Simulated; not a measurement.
# Several settings converged on NaYS2 (R-3m, 4 atoms in the cell)

```
CELL_PARAMETERS angstrom
      1.99770     1.15337     6.63386
     -1.99770     1.15337     6.63386
      0.00000    -2.30674     6.63386
ATOMIC_POSITIONS crystal
  Na 0.00000 0.00000 0.00000
  Y  0.50000 0.50000 0.50000
  S  0.24292 0.24292 0.24292
  S  0.75708 0.75708 0.75708
```

Base method: LDA (PW92), default PAW files made with PBE (plane waves).

Base settings: basis.ecutwfc = 420 eV; kpoints.mp_grid.grid = 7 7 7; hamiltonian.xc = lda; hamiltonian.pseudopotentials = {kind: paw} (the program's default PAW files); scf.occupations.method = fixed.

Core times come from one kind of shared machine, to one figure; runs under 30 s give none.

**Zone-centre phonons against the cutoff**

In this ladder: phonons.method = dfpt; phonons.dielectric = true; phonons.rigid_motions = translations.

The mesh stays at the base's, so the ladder's end is converged at best in this setting alone.

Frequencies are those of the unrelaxed cell, without the LO-TO term of polar crystals.

Only quantities that move along the ladder and can be compared are tabulated.

ε∞ and Born charges come from denser meshes that the program picks itself.

| basis.ecutwfc | highest zone-centre frequency (cm⁻¹) | lowest optical frequency (cm⁻¹) | largest Born charge (mean of the diagonal) (e) | mean ε∞ | core time / last (rough) |
|---|---|---|---|---|---|
| 210 eV | 260.3 | 119.5 | 3.480 | 5.350 | 0.4 |
| 250 eV | 257.0 | 111.6 | 3.487 | 5.375 | 0.5 |
| 295 eV | 256.2 | 111.1 | 3.487 | 5.383 | 0.5 |
| 420 eV | 256.1 | 111.5 | 3.488 | 5.387 | 0.7 |
| 505 eV | 256.1 | 111.5 | 3.488 | 5.387 | 1 |

Coarsest basis.ecutwfc that holds the lowest optical frequency within 2 cm⁻¹ of the last step, with all finer ones: 250 eV; the step before is off by 8.0 cm⁻¹.

Coarsest basis.ecutwfc that holds the largest Born charge (mean of the diagonal) within 0.005 e of the last step, with all finer ones: 250 eV; the step before is off by 0.008 e.

Coarsest basis.ecutwfc that holds the highest zone-centre frequency within 1 cm⁻¹ of the last step, with all finer ones: 250 eV; the step before is off by 4.2 cm⁻¹.

**The force threshold of a relaxation**

On NaYS₂ (R3m, 4 atoms in the cell): one atom moved by 0.15 angstrom.

In this ladder: relax = atoms.

The mesh stays at the base's, so the ladder's end is converged at best in this setting alone.

Only quantities that move along the ladder and can be compared are tabulated.

```tsv
relax.f_tol	free energy less the last step's (meV/atom)	largest force left (eV/Å)	relaxation steps
0.2 eV/Å	2.11	0.1571	3
0.1 eV/Å	0.01	0.0152	4
0.05 eV/Å	0.01	0.0157	4
0.02 eV/Å	0.01	0.0160	5
0.005 eV/Å	0.00	0.0009	8
0.001 eV/Å	0.00	0.0003	9
```

Coarsest relax.f_tol that holds the largest force left within 0.01 eV/Å of the last step, with all finer ones: 0.005 eV/Å; the step before is off by 0.016 eV/Å.

Coarsest relax.f_tol that holds the free energy within 0.2 meV/atom of the last step, with all finer ones: 0.1 eV/Å; the step before is off by 2.1 meV/atom.

**The dielectric constant against shifted meshes**

In this ladder: kpoints.mp_grid.shift = 0.5 0.5 0.5; dielectric = true; dielectric.field_mesh = kpoints.

Only quantities that move along the ladder and can be compared are tabulated.

```csv
kpoints.mp_grid.grid,largest Born charge (mean of the diagonal) (e),mean ε∞,core time / last (rough)
3 3 3,3.519,4.896,–
4 4 4,3.500,5.132,–
5 5 5,3.493,5.260,0.09
8 8 8,3.488,5.372,0.4
11 11 11,3.487,5.384,1
```

Coarsest kpoints.mp_grid.grid that holds the mean ε∞ within 0.2 of the last step, with all finer ones: 5 5 5, at about 0.09 of the last step's time; the step before is off by 0.25.

Coarsest kpoints.mp_grid.grid that holds the largest Born charge (mean of the diagonal) within 0.01 e of the last step, with all finer ones: 5 5 5, at about 0.09 of the last step's time; the step before is off by 0.012 e.

On the base run: the starting cell comes from a database of computed structures (which also holds hypothetical and non-ambient phases and stackings), without a prior relaxation at this level. Its lattice was rescaled by up to half a per cent. In the base run, with a pressure of about -4 GPa the cell is away from its equilibrium volume at this level.

Keys are those of the program.
